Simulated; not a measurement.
Given:

End structure of the (100) surface of orthorhombic SrSnO3 in its 1x1 cell (cut with top plane 2 O, bottom plane 2 O), outermost plane spacing 1.05 Å in the ideal cut:

```yaml
crystal:
  lattice:
    - [5.77578, 0.00000, 0.00000]
    - [0.00000, 8.17892, 0.00000]
    - [0.00000, 0.00000, 27.50000]
  atoms:
    - { symbol: O, position: [0.70716, 0.51312, 0.30313] }
    - { symbol: O, position: [0.70716, 0.98688, 0.30313] }
    - { symbol: Sr, position: [0.52761, 0.25000, 0.32742] }
    - { symbol: O, position: [0.08658, 0.75000, 0.33726] }
    - { symbol: Sn, position: [0.98049, 0.99186, 0.34564] }
    - { symbol: Sn, position: [0.98049, 0.50814, 0.34564] }
    - { symbol: O, position: [0.96232, 0.25000, 0.34547] }
    - { symbol: Sr, position: [0.51023, 0.75000, 0.34103] }
    - { symbol: O, position: [0.29889, 0.03247, 0.37963] }
    - { symbol: O, position: [0.29889, 0.46753, 0.37963] }
    - { symbol: O, position: [0.79845, 0.53552, 0.40899] }
    - { symbol: O, position: [0.79845, 0.96448, 0.40899] }
    - { symbol: Sr, position: [0.99845, 0.25000, 0.44047] }
    - { symbol: O, position: [0.42026, 0.75000, 0.44293] }
    - { symbol: Sn, position: [0.48945, 0.99786, 0.44558] }
    - { symbol: Sn, position: [0.48945, 0.50214, 0.44558] }
    - { symbol: O, position: [0.55857, 0.25000, 0.44819] }
    - { symbol: Sr, position: [0.98829, 0.75000, 0.45901] }
    - { symbol: O, position: [0.19941, 0.03396, 0.48986] }
    - { symbol: O, position: [0.19941, 0.46604, 0.48986] }
    - { symbol: O, position: [0.69941, 0.53396, 0.51014] }
    - { symbol: O, position: [0.69941, 0.96604, 0.51014] }
    - { symbol: Sr, position: [0.48829, 0.25000, 0.54099] }
    - { symbol: O, position: [0.05857, 0.75000, 0.55181] }
    - { symbol: Sn, position: [0.98945, 0.00214, 0.55442] }
    - { symbol: Sn, position: [0.98945, 0.49786, 0.55442] }
    - { symbol: O, position: [0.92026, 0.25000, 0.55707] }
    - { symbol: Sr, position: [0.49845, 0.75000, 0.55953] }
    - { symbol: O, position: [0.29845, 0.03552, 0.59101] }
    - { symbol: O, position: [0.29845, 0.46448, 0.59101] }
    - { symbol: O, position: [0.79889, 0.53247, 0.62037] }
    - { symbol: O, position: [0.79889, 0.96753, 0.62037] }
    - { symbol: Sr, position: [0.01023, 0.25000, 0.65897] }
    - { symbol: O, position: [0.46232, 0.75000, 0.65453] }
    - { symbol: Sn, position: [0.48049, 0.00814, 0.65436] }
    - { symbol: Sn, position: [0.48049, 0.49186, 0.65436] }
    - { symbol: O, position: [0.58658, 0.25000, 0.66274] }
    - { symbol: Sr, position: [0.02761, 0.75000, 0.67258] }
    - { symbol: O, position: [0.20716, 0.01312, 0.69687] }
    - { symbol: O, position: [0.20716, 0.48688, 0.69687] }
```

Model: 40-atom slab, O24Sn8Sr8, 11.2 Å thick at the start, 3x2x1 mesh, Fermi-Dirac 0.025 eV, dipole correction, single point; on the structure that PBE left under its start's symmetry; no spin, no spin-orbit, no U.

Q: Predict the surface energy (mean of both faces) from HSE06, at the PBE geometry.

A: 1.26 J/m²
